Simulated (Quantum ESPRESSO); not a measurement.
Worked example: self-consistent single point of FePd3 (Pm-3m, 4 atoms in the cell) in Quantum ESPRESSO.

Computed with PBE, PSlibrary PAW (PBE) pseudopotentials (plane waves; Quantum ESPRESSO).

```xyz
4
Lattice="3.9295 0.0000 0.0000 0.0000 3.9295 0.0000 0.0000 0.0000 3.9295" Properties=species:S:1:pos:R:3 pbc="T T T"
Fe     0.0000     0.0000     0.0000
Pd     0.0000     1.9648     1.9648
Pd     1.9648     0.0000     1.9648
Pd     1.9648     1.9648     0.0000
```
Moments meant for the start (each program seeds them in its own way; μB, in the order of the atoms Fe Pd Pd Pd): 4.0 1.0 1.0 1.0.

Reference input (self-consistent single point, DFT, PBE, plane waves, PSlibrary PAW (PBE) pseudopotentials): ecutwfc = 55 Ry; ecutrho = 660 Ry; occupations = smearing; smearing = cold; degauss = 0.0073499 Ry; nspin = 2; potentials = {Fe: Fe.pbe-n-kjpaw_psl.1.0.0.UPF, Pd: Pd.pbe-n-kjpaw_psl.1.0.0.UPF}; K_POINTS = automatic 8 8 8 0 0 0; conv_thr = 1e-10 Ry; mixing_beta = 0.2. This run's input differs from it in these lines:

```diff
@@ -34,3 +34,3 @@
 K_POINTS {automatic}
-8 8 8  0 0 0
+5 5 5  0 0 0
```

Log, with long lists cut:

```
     Self-consistent Calculation

     iteration #  1     ecut=    55.00 Ry     beta= 0.20

     Threshold (ethr) on eigenvalues was too large:
     Diagonalizing with lowered threshold

     total energy              =   -1134.98900163 Ry
     estimated scf accuracy    <       0.24813900 Ry

     total magnetization       =     4.98 Bohr mag/cell
     absolute magnetization    =     4.99 Bohr mag/cell

     iteration #  2     ecut=    55.00 Ry     beta= 0.20

     total energy              =   -1134.98327043 Ry
     estimated scf accuracy    <       0.08811929 Ry

     total magnetization       =     4.90 Bohr mag/cell
   [... lines left out ...]

     iteration # 23     ecut=    55.00 Ry     beta= 0.20

     total energy              =   -1135.01660975 Ry
     estimated scf accuracy    <          1.7E-10 Ry

     total magnetization       =     4.43 Bohr mag/cell
     absolute magnetization    =     4.70 Bohr mag/cell

     iteration # 24     ecut=    55.00 Ry     beta= 0.20

     Magnetic moment per site  (integrated on atomic sphere of radius R)
     atom   1 (R=0.292)  charge=  6.6830  magn=  3.4129
     atom   2 (R=0.292)  charge=  8.5488  magn=  0.3698
     atom   3 (R=0.292)  charge=  8.5488  magn=  0.3698
     atom   4 (R=0.292)  charge=  8.5488  magn=  0.3698
     End of self-consistent calculation

     the Fermi energy is    12.9224 ev

!    total energy              =   -1135.01660975 Ry
     estimated scf accuracy    <          8.0E-12 Ry
     smearing contrib. (-TS)   =       0.00021509 Ry
     internal energy E=F+TS    =   -1135.01682484 Ry

     total magnetization       =     4.43 Bohr mag/cell
     absolute magnetization    =     4.70 Bohr mag/cell

     convergence has been achieved in  24 iterations

     Forces acting on atoms (cartesian axes, Ry/au):

     atom    1 type  1   force =     0.00000000    0.00000000    0.00000000
   [... zero for the other atoms too ...]

     Total force =     0.000000     Total SCF correction =     0.000000

          total   stress  (Ry/bohr**3)                   (kbar)     P=      -41.27
  -0.00028053   0.00000000   0.00000000          -41.27        0.00        0.00
   0.00000000  -0.00028053   0.00000000            0.00      -41.27        0.00
   0.00000000   0.00000000  -0.00028053            0.00        0.00      -41.27

   JOB DONE.
```

The run converged in 24 iterations. Against the reference run the free energy drops by 3.5 meV/atom, the pressure goes from -4.23 to -4.13 GPa and the size of the net moment goes from 1.05 to 1.11 μB/atom.

The starting cell comes from a database of computed structures (which also holds hypothetical and non-ambient phases and stackings), without a prior relaxation at this level. Its lattice was rescaled by a random factor within 2.5 % of one. The magnetic order is the one reached from the typed start; others were not searched systematically.

Cost on one core of a shared machine: roughly 3 min.
